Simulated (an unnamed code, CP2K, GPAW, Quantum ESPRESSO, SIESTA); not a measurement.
# the (001) slab of Pd (cut from a parent of space group no. 225; 4 atoms in the cell) computed with different codes at matched settings

Self-consistent single point, at a second geometry (lattice scaled in the plane by 0.98). First geometry:

```
CELL_PARAMETERS angstrom
      2.71483     0.00000     0.00000
     -2.71483     2.71483     0.00000
      0.00000     0.00000    21.87600
ATOMIC_POSITIONS crystal
  Pd 0.00000 0.00000 0.45523
  Pd 0.00000 0.50000 0.36570
  Pd 0.00000 0.00000 0.63430
  Pd 0.00000 0.50000 0.54477
```

Shared settings, as the unnamed code writes them: kpoints.mp_grid.grid = 11 11 1; scf.occupations.method = fermi_dirac; scf.occupations.width = 0.05 eV. Potentials and cutoffs stand in the table.

```tsv
code	model	ΔF from the first geometry (meV/atom)	largest force (eV/Å)	cutoff
CP2K	PBE, GPW, DZVP-MOLOPT-SR-GTH basis, GTH-PBE potentials (GTH_POTENTIALS)	39.3	0.850	grid 500 Ry
unnamed code	PBE, PAW files	29.9	0.686	420 eV
SIESTA	GGA PBE, numerical atomic orbitals DZP, PseudoDojo PBE standard norm-conserving potentials (rewritten from UPF to PSML)	38.2	0.915	grid 350 Ry
GPAW	PBE, GPAW PAW datasets PBE (gpaw-data 1.0.1)	29.8	0.690	550 eV
Quantum ESPRESSO	PBE, GBRV 1.5 ultrasoft (PBE) pseudopotentials	33.0	0.738	40 Ry
```

Size of the force on each atom (eV/Å): Sizes of forces hide their directions.

| code | Pd1 | Pd2 | Pd3 | Pd4 |
|---|---|---|---|---|
| CP2K | 0.104 | 0.850 | 0.850 | 0.104 |
| unnamed code | 0.149 | 0.686 | 0.686 | 0.149 |
| SIESTA | 0.010 | 0.915 | 0.915 | 0.010 |
| GPAW | 0.148 | 0.690 | 0.690 | 0.148 |
| Quantum ESPRESSO | 0.146 | 0.738 | 0.738 | 0.146 |

On the unnamed code's run: spin polarisation is off.

The spread over the programs that give each value: ΔF from the first geometry within 9.5 meV/atom; largest force within 0.229 eV/Å.

CP2K and SIESTA use small atom-centred bases, whose incompleteness enters pressures, forces and empty levels differently from a plane-wave cutoff. In the force vectors, CP2K (by 0.160) and SIESTA (by 0.225) lie more than 0.08 eV/Å from the median of the plane-wave programs.

The starting cell comes from a database of computed structures (which also holds hypothetical and non-ambient phases and stackings), without a prior relaxation at this level. The slab is cut from that crystal, and its faces are unrelaxed. Its lattice was rescaled in the plane by a random factor within 2.5 % of one. For this run, on top of that: lattice scaled in the plane by 0.98.

Keys are those of the unnamed code.
